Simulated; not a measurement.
A structure of (Ti,Hf)N alloy cell HfTi3N4 (rock salt start) off equilibrium:

```
CELL_PARAMETERS angstrom
      0.00083     4.32504     4.32529
      4.32613     0.00000     4.32613
      4.32529     4.32504     0.00083
ATOMIC_POSITIONS crystal
  Ti 0.00000 0.00000 0.00000
  Ti 0.00000 0.00000 0.50000
  Ti 0.00000 0.50000 0.00000
  Ti 0.00000 0.50000 0.50000
  Hf 0.50000 0.00000 0.00000
  Ti 0.50000 0.00000 0.50000
  Hf 0.50000 0.50000 0.00000
  Ti 0.50000 0.50000 0.50000
  N  0.24329 0.25000 0.25671
  N  0.24646 0.25354 0.74646
  N  0.24329 0.75000 0.25671
  N  0.24646 0.75354 0.74646
  N  0.75354 0.24646 0.25354
  N  0.75671 0.25000 0.74329
  N  0.75354 0.74646 0.25354
  N  0.75671 0.75000 0.74329
```

Computed with PBE (plane waves to 420 eV, PAW). Spin–orbit coupling is left out; the runs are not spin-polarised. Its k-point mesh 5×5×5, Fermi–Dirac width 0.05 eV.

**Question.** What forces act on the atoms (eV/Å, in the order given), and what is the pressure?

**Answer.** 
```json
[
 {"atom": "Ti1", "Fx": "0.000", "Fy": "0.000", "Fz": "0.000"},
 {"atom": "Ti2", "Fx": "0.000", "Fy": "0.000", "Fz": "0.000"},
 {"atom": "Ti3", "Fx": "0.000", "Fy": "0.000", "Fz": "0.000"},
 {"atom": "Ti4", "Fx": "0.000", "Fy": "0.000", "Fz": "0.000"},
 {"atom": "Hf5", "Fx": "0.000", "Fy": "0.000", "Fz": "0.000"},
 {"atom": "Ti6", "Fx": "0.000", "Fy": "0.000", "Fz": "0.000"},
 {"atom": "Hf7", "Fx": "0.000", "Fy": "0.000", "Fz": "0.000"},
 {"atom": "Ti8", "Fx": "0.000", "Fy": "0.000", "Fz": "0.000"},
 {"atom": "N9", "Fx": "0.101", "Fy": "0.000", "Fz": "-0.101"},
 {"atom": "N10", "Fx": "0.000", "Fy": "-0.091", "Fz": "0.000"},
 {"atom": "N11", "Fx": "0.101", "Fy": "0.000", "Fz": "-0.101"},
 {"atom": "N12", "Fx": "0.000", "Fy": "-0.091", "Fz": "0.000"},
 {"atom": "N13", "Fx": "0.000", "Fy": "0.091", "Fz": "0.000"},
 {"atom": "N14", "Fx": "-0.101", "Fy": "0.000", "Fz": "0.101"},
 {"atom": "N15", "Fx": "0.000", "Fy": "0.091", "Fz": "0.000"},
 {"atom": "N16", "Fx": "-0.101", "Fy": "0.000", "Fz": "0.101"}
]
```

Pressure: 1.98 GPa.
